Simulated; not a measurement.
# Step by step: formation energy of BAs (P6₂22) from the elements

We look at the formation energy of BAs (P6₂22) from the elements. Reaction: B (R-3m) + As (R-3m) → BAs (P6₂22). The sign is products less reactants. The value is per atom of the solid.

BAs (P6₂22), 6 atoms in the cell; this is a structure built by hand that this text hasn't matched to a measured one. Conventional cell: a = b = 3.423 Å, c = 7.406 Å, α = β = 90.00°, γ = 120.00°.

The program with PAW potentials; structures come from PBE+D3(BJ) relaxations, nuclei static, no net charge. The program runs with its default PAW set. Other levels take these structures. The lattices are those relaxed with PBE+D3(BJ), so at other levels the solids can be strained, which adds to the spread. A dispersion term (D3(BJ), or D4 for r2SCAN) was computed beside these levels and is taken off wherever the name lacks it.

Total energies of the cells in eV, at zero smearing width. They compare only within one column; the weights balance every element.

```tsv
cell	atoms	weight	PBE	LDA
BAs (P6₂22)	6	+4	-15033.60372	-14768.02243
B (R-3m)	12	−1	-1870.94383	-1797.26837
As (R-3m)	2	−6	-9712.24168	-9547.34032
```

PBE: 4 × (-15033.60372) − (-1870.94383) − 6 × (-9712.24168) = 9.979 eV; dividing by 24 atoms gives 0.42 eV/atom.

LDA: 4 × (-14768.02243) − (-1797.26837) − 6 × (-9547.34032) = 9.221 eV; dividing by 24 atoms gives 0.38 eV/atom.

What follows from the PBE value: A formula unit of BAs has 2 atoms, so it forms with 0.4158 × 2 = 0.832 eV, or 80.3 kJ/mol at 96.485 kJ/mol per eV.
